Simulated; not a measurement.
# Ge: biaxial strain −0.83 %, plane normal [111], relaxed out of plane

The parent structure is Ge in the diamond structure (space group Fd-3m, No. 227; a = 5.7617 Å). Axes: x, y, z lie along the cube axes.

The change: biaxial strain −0.83 %, plane normal [111], relaxed out of plane (Cartesian); in-plane vectors clamped, the third vector and the atoms free.

Computed with PBE (plane waves to 420 eV, PAW, spin-orbit coupling left out). Γ-centred 14×14×14 mesh, Fermi–Dirac width 0.05 eV.

```csv
quantity,base,changed,shift
volume per atom,23.91 Å³,23.58 Å³,-0.33 Å³
shortest interatomic distance,2.495 Å,2.481 Å,-0.014 Å
energy relative to the base (free energy F),0 meV/atom,+1.5 meV/atom,+1.5 meV/atom
"pressure (mean of the normal stresses, compression positive)",0.0 GPa,0.8 GPa,+0.8 GPa
band gap,zero,zero,–
out-of-plane strain (rough),–,+0.30 %,–
mean in-plane stress (compression positive) (rough),–,+1.3 GPa,–
```

Without a gap, meshes like the base's 14×14×14 leave anisotropic stresses uncertain by several tenths of a GPa, and small strain energies with them. Stability against distortions was not tested. A zero or small gap of Ge can be the functional's error rather than a property of the material.

The program is an electronic-structure code.
